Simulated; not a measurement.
Band offset of AlN/GaN (11-20) on AlN by the potential line-up, from a (11-20) superlattice of 4 layers of AlN and 4 of GaN (both in the wurtzite type), in-plane lattice that of AlN; the cell holds Al8N16Ga8. Offsets are the edge of GaN less that of AlN.

Levels used, each named beside its values: PBE (plane waves to 420 eV, PAW); r2SCAN (plane waves to 500 eV, PAW); HSE06 (plane waves to 420 eV, PAW). Geometries and values that name no level are of the first. No spin–orbit coupling; PBE gaps are too small against experiment. Its k-point mesh 5×5×2, Fermi–Dirac width 0.01 eV. HSE06 ran on meshes of its own (4×4×6); its edges and gaps are taken over the mesh and over extra points off it, mostly where PBE has its edges.

```tsv
quantity (eV)	AlN	GaN
valence edge over the bulk's mean potential (HSE06)	2.729	3.869
conduction edge over the same (HSE06)	8.110	7.068
```

In the superlattice the mean electrostatic potential energy in GaN lies -0.277 eV against that in AlN (PBE).

Q: Work out the offsets and the type of alignment.

A: Valence: 3.869 − (2.729) + (-0.277) = +0.86 eV. Conduction: 7.068 − (8.110) + (-0.277) = -1.32 eV. The junction is type I (straddling).
